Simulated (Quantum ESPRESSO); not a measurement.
# Quantum ESPRESSO run on NaLiZnS2 (P3m1, 5 atoms in the cell): self-consistent single point

Level of theory: PBEsol, GBRV 1.5 ultrasoft (PBESOL) pseudopotentials (plane waves; Quantum ESPRESSO 7.5).

The input file:

```fortran
&control
   calculation = 'scf'
   prefix = 'nalizns2'
   outdir = './work'
   pseudo_dir = './'
   tprnfor = .true.
   tstress = .true.
/
&system
   ibrav = 0
   nat = 5
   ntyp = 4
   ecutwfc = 50
   ecutrho = 250
   occupations = 'fixed'
   nbnd = 26
/
&electrons
   conv_thr = 1.0d-10
   mixing_beta = 0.4
/
ATOMIC_SPECIES
Na    22.9898  na_pbesol_v1.5.uspp.F.UPF
Li     6.9400  li_pbesol_v1.4.uspp.F.UPF
Zn    65.3800  zn_pbesol_v1.uspp.F.UPF
S     32.0600  s_pbesol_v1.4.uspp.F.UPF
ATOMIC_POSITIONS alat
Na    0.0000000000    0.0000000000    0.0448290380
Li    0.0000000000    0.5773502692    0.6111726455
Zn    0.5000000000    0.2886751346    1.0481186742
S     0.0000000000    0.5773502692    1.2574922164
S     0.5000000000    0.2886751346    0.4656667732
K_POINTS automatic
10 10 5  0 0 0
CELL_PARAMETERS angstrom
   3.9820599311     0.0000000000     0.0000000000
  -1.9910299655     3.4485650597     0.0000000000
   0.0000000000     0.0000000000     6.8238500000
```

Log, with long lists cut:

```
     Message from routine setup:
     using ibrav=0 with symmetry is DISCOURAGED, use correct ibrav instead
     G-vector sticks info
     --------------------
     sticks:   dense  smooth     PW     G-vecs:    dense   smooth      PW
     Sum         967     769    223                42239    30203    4705

     bravais-lattice index     =            0
     lattice parameter (alat)  =       7.5250  a.u.
     unit-cell volume          =     632.3715 (a.u.)^3
     number of atoms/cell      =            5
     number of atomic types    =            4
     number of electrons       =        44.00
     number of Kohn-Sham states=           26
     kinetic-energy cutoff     =      50.0000  Ry
     charge density cutoff     =     250.0000  Ry
     scf convergence threshold =      1.0E-10
     mixing beta               =       0.4000
     number of iterations used =            8  plain     mixing
     Exchange-correlation= SLA  PW   PSX  PSC
                           (   1   4  10   8   0   0   0)

     crystal axes: (cart. coord. in units of alat)
               a(1) = (   1.000000   0.000000   0.000000 )
               a(2) = (  -0.500000   0.866025   0.000000 )
               a(3) = (   0.000000   0.000000   1.713648 )

     reciprocal axes: (cart. coord. in units 2 pi/alat)
               b(1) = (  1.000000  0.577350 -0.000000 )
               b(2) = (  0.000000  1.154701  0.000000 )
               b(3) = (  0.000000 -0.000000  0.583550 )

     ./na_pbesol_v1.5.uspp.F.UPF
     Pseudo is Ultrasoft, Zval =  9.0
     Using radial grid of  819 points,  5 beta functions with:
     Q(r) pseudized with  8 coefficients,  rinner =    1.250   1.250   1.250
                                                       1.250   1.250

     ./li_pbesol_v1.4.uspp.F.UPF
     Pseudo is Ultrasoft, Zval =  3.0
     Using radial grid of  751 points,  5 beta functions with:
     Q(r) pseudized with 10 coefficients,  rinner =    1.150   1.150   1.150

     ./zn_pbesol_v1.uspp.F.UPF
     Pseudo is Ultrasoft, Zval = 20.0
     Using radial grid of  943 points,  6 beta functions with:
     Q(r) pseudized with  8 coefficients,  rinner =    1.100   1.100   1.100
                                                       1.100   1.100

     ./s_pbesol_v1.4.uspp.F.UPF
     Pseudo is Ultrasoft + core correction, Zval =  6.0
     Using radial grid of  907 points,  6 beta functions with:
     Q(r) pseudized with  8 coefficients,  rinner =    1.300   1.300   1.300
                                                       1.300   1.300

     atomic species   valence    mass     pseudopotential
     Na                9.00    22.98980     Na( 1.00)
     Li                3.00     6.94000     Li( 1.00)
     Zn               20.00    65.38000     Zn( 1.00)
     S                 6.00    32.06000     S ( 1.00)

      6 Sym. Ops. (no inversion) found

   Cartesian axes

     site n.     atom                  positions (alat units)
         1        Na     tau(   1) = (   0.0000000   0.0000000   0.0448290  )
         2        Li     tau(   2) = (   0.0000000   0.5773503   0.6111726  )
         3        Zn     tau(   3) = (   0.5000000   0.2886751   1.0481187  )
         4        S      tau(   4) = (   0.0000000   0.5773503   1.2574922  )
         5        S      tau(   5) = (   0.5000000   0.2886751   0.4656668  )

     number of k points=    58
                       cart. coord. in units 2pi/alat
        k(    1) = (   0.0000000   0.0000000   0.0000000), wk =   0.0040000
        k(    2) = (   0.0000000   0.0000000   0.1167101), wk =   0.0080000
        k(    3) = (   0.0000000   0.0000000   0.2334201), wk =   0.0080000
   [... 55 lines left out ...]

     Dense  grid:    42239 G-vectors     FFT dimensions: (  40,  40,  72)

     Smooth grid:    30203 G-vectors     FFT dimensions: (  36,  36,  60)

     Initial potential from superposition of free atoms

     starting charge      43.5426, renormalised to      44.0000

     Self-consistent Calculation

     iteration #  1     ecut=    50.00 Ry     beta= 0.40
     Davidson diagonalization with overlap
     ethr =  1.00E-02,  avg # of iterations =  4.8

     total energy              =    -618.73361428 Ry
     estimated scf accuracy    <       1.33980338 Ry

     iteration #  2     ecut=    50.00 Ry     beta= 0.40
     Davidson diagonalization with overlap
     ethr =  3.05E-03,  avg # of iterations =  2.5

     total energy              =    -619.16070480 Ry
     estimated scf accuracy    <       0.28393923 Ry

     iteration #  3     ecut=    50.00 Ry     beta= 0.40
     Davidson diagonalization with overlap
     ethr =  6.45E-04,  avg # of iterations =  3.9

     total energy              =    -619.18882976 Ry
     estimated scf accuracy    <       0.01899857 Ry

   [... 8 blocks of this kind left out ...]

     iteration # 12     ecut=    50.00 Ry     beta= 0.40
     Davidson diagonalization with overlap
     ethr =  3.41E-12,  avg # of iterations =  4.4

     total energy              =    -619.19335742 Ry
     estimated scf accuracy    <          8.9E-10 Ry

     iteration # 13     ecut=    50.00 Ry     beta= 0.40
     Davidson diagonalization with overlap
     ethr =  2.03E-12,  avg # of iterations =  2.0

     End of self-consistent calculation

          k = 0.0000 0.0000 0.0000 (  3827 PWs)   bands (ev):

  -120.2520 -74.5873 -74.5873 -74.5712 -45.9861 -39.0248 -18.0769 -18.0733
   -18.0733  -7.9084  -6.6599  -1.8383  -1.8383  -1.6258  -1.5565  -1.5565
     0.3024   3.5092   3.5092   4.0992   4.3642   4.3642   6.0597   9.0622
    10.5656  10.5657

          k = 0.0000 0.0000 0.1167 (  3797 PWs)   bands (ev):

  -120.2520 -74.5872 -74.5872 -74.5712 -45.9861 -39.0248 -18.0769 -18.0733
   -18.0733  -7.8926  -6.6872  -1.8384  -1.8384  -1.6591  -1.5566  -1.5566
     0.5079   3.5295   3.5295   3.6392   4.3387   4.3387   6.3966   9.2134
    10.5346  10.5346

   [... 56 blocks of this kind left out ...]

     highest occupied, lowest unoccupied level (ev):     4.3642    6.0597

!    total energy              =    -619.19335742 Ry
     estimated scf accuracy    <          1.5E-11 Ry

     The total energy is the sum of the following terms:
     one-electron contribution =    -593.87982319 Ry
     hartree contribution      =     305.90176875 Ry
     xc contribution           =     -76.01221583 Ry
     ewald contribution        =    -255.20308714 Ry

     convergence has been achieved in  13 iterations

     Forces acting on atoms (cartesian axes, Ry/au):

     atom    1 type  1   force =     0.00000000    0.00000000    0.00017317
     atom    2 type  2   force =     0.00000000   -0.00000000    0.00080176
     atom    3 type  3   force =     0.00000000    0.00000000   -0.00062068
     atom    4 type  4   force =     0.00000000   -0.00000000   -0.00553273
     atom    5 type  4   force =     0.00000000    0.00000000    0.00517848

     Total force =     0.007648     Total SCF correction =     0.000012

          total   stress  (Ry/bohr**3)                   (kbar)     P=      -21.45
  -0.00015410   0.00000000  -0.00000000          -22.67        0.00       -0.00
   0.00000000  -0.00015410  -0.00000000            0.00      -22.67       -0.00
   0.00000000   0.00000000  -0.00012933            0.00        0.00      -19.02

   JOB DONE.
```

The run converged in 13 iterations.

The starting cell comes from a database of computed structures (which also holds hypothetical and non-ambient phases and stackings), without a prior relaxation at this level.

Cost on one core of a shared machine: roughly 60 s.
